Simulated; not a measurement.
Unnamed-code run on AlInCu2S4 (I-4, 8 atoms in the cell): self-consistent single point.

Method: LDA (PW92)+U, PAW files made with PBE (plane waves; the unnamed code).

```xyz
8
Lattice="-2.7372 2.7372 5.4207 2.7372 -2.7372 5.4207 2.7372 2.7372 -5.4207" Properties=species:S:1:pos:R:3 pbc="T T T"
Al     0.0000     2.7372     2.7103
In     0.0000     0.0000     5.4207
Cu     2.7372     0.0000     2.7103
Cu     0.0000     0.0000     0.0000
S      1.3277     1.2689    -1.4442
S      1.2689     4.1467     1.4442
S      1.4095     1.4683     3.9765
S      1.4683    -1.4095     6.8649
```

Reference input (self-consistent single point, DFT, LDA (PW92), plane waves, PAW files made with PBE): kpoints.mp_grid.grid = 5 5 5; hamiltonian.xc = lda; hamiltonian.pseudopotentials = {kind: paw} (the program's default PAW files); scf.occupations.method = fermi_dirac; scf.occupations.width = 0.05 eV. This run's input differs from it in these lines:

Unnamed-code input:
```diff
@@ -19,2 +19,6 @@
   pseudopotentials: { paw: { folder: ./paw }, kind: paw }
+  hubbard:
+    sites:
+      - { species: Cu, l: d, u_eff: 6.0 }
+    projectors: ortho-atomic
 scf:
```

Output (repeated stretches shortened):

```
SCF iter   1: F=—  HF=-22564.536315 eV  |F-HF|=—  |Δ(HF+E_count)|=         —  Δρ=3.07e-2  dr2=1.65e0  ethr=2.13e-3  ⟨swp⟩=1.4  Hψ=5413  notcnv=0
all-band conjugate gradients solve this SCF's bands
preconditioner: auto → Resta (q_TF=auto, 2.414 Å⁻¹)
SCF iter   2: F=—  HF=-22564.182863 eV  |F-HF|=—  |Δ(HF+E_count)|=   3.53e-1  Δρ=2.08e-2  dr2=5.38e-1  ethr=2.11e-3  ⟨swp⟩=3.0  Hψ=1511  notcnv=0
   [... lines left out ...]
SCF iter   7: F=—  HF=-22564.052962 eV  |F-HF|=—  |Δ(HF+E_count)|=   1.05e-4  Δρ=7.54e-4  dr2=5.44e-4  ethr=4.84e-7  ⟨swp⟩=2.0  Hψ=1743  notcnv=0  defer=63
SCF iter   8: F=—  HF=-22564.052822 eV  |F-HF|=—  |Δ(HF+E_count)|=   1.40e-4  Δρ=2.17e-4  dr2=4.70e-5  ethr=4.84e-7  ⟨swp⟩=2.0  Hψ=1701  notcnv=0  defer=63
SCF iter   9: F=—  HF=-22564.052855 eV  |F-HF|=—  |Δ(HF+E_count)|=   3.23e-5  Δρ=3.77e-5  dr2=1.34e-6  ethr=6.03e-8  ⟨swp⟩=2.5  Hψ=1394  notcnv=0  defer=63
SCF iter  10: F=-22564.052855 eV  HF=-22564.052855 eV  |F-HF|=2.14e-8  |Δ(HF+E_count)|=   2.41e-9  Δρ=4.83e-6  dr2=2.79e-8  ethr=1.28e-10  ⟨swp⟩=11.0  Hψ=5129  notcnv=0
SCF 1 converged in 10 iterations: F = -22564.052855 eV  dr2 = 2.79e-8
Free energy (F): -22564.052855 eV
Internal energy: -22564.052855 eV  (E = F + TS)
E sigma→0 (E₀):  -22564.052855 eV
Entropy (-TS):   -0.000000 eV (-0.000 meV/atom)
Fermi energy:    6.929457 eV
--- Forces (eV/Å), atoms counted from 1 ---
  atom   1  Al    -0.00000000     0.00000000     0.00000000
  atom   2  In     0.00000000    -0.00000000     0.00000000
  atom   3  Cu    -0.00000000    -0.00000000     0.00000000
  atom   4  Cu    -0.00000000    -0.00000000     0.00000000
  atom   5  S     -0.04201537     0.10078190     0.14901722
  atom   6  S      0.10078190     0.04201537    -0.14901722
  atom   7  S      0.04201537    -0.10078190     0.14901722
  atom   8  S     -0.10078190    -0.04201537    -0.14901722
--- Stress (GPa, compression-positive) ---
       -4.740971      -0.000000      -0.000000
        0.000000      -4.740971      -0.000000
       -0.000000      -0.000000      -4.545077
  P = ⅓ Tr σ = -4.6757 GPa (-46.757 kbar)
  The stress holds the Pulay correction. Without it, at fixed plane waves, as pw.x and ABINIT print it: P = -4.7203 GPa
Occupation matrices written to occupation_matrices
```

The run converged in 10 iterations. Against the reference run the pressure goes from -5.53 to -4.68 GPa, the largest force goes from 0.374 to 0.185 eV/Å and the gap on the mesh goes from 0.608 to 1.328 eV.

The starting cell comes from a database of computed structures (which also holds hypothetical and non-ambient phases and stackings), without a prior relaxation at this level. Spin polarisation is off. The U value is a test value, and it acts here on the nominally full d shell of Cu(I). With a pressure of about -5 GPa the cell is away from its equilibrium volume at this level. The unnamed code's pressure includes its estimate of the finite-basis (Pulay) stress.
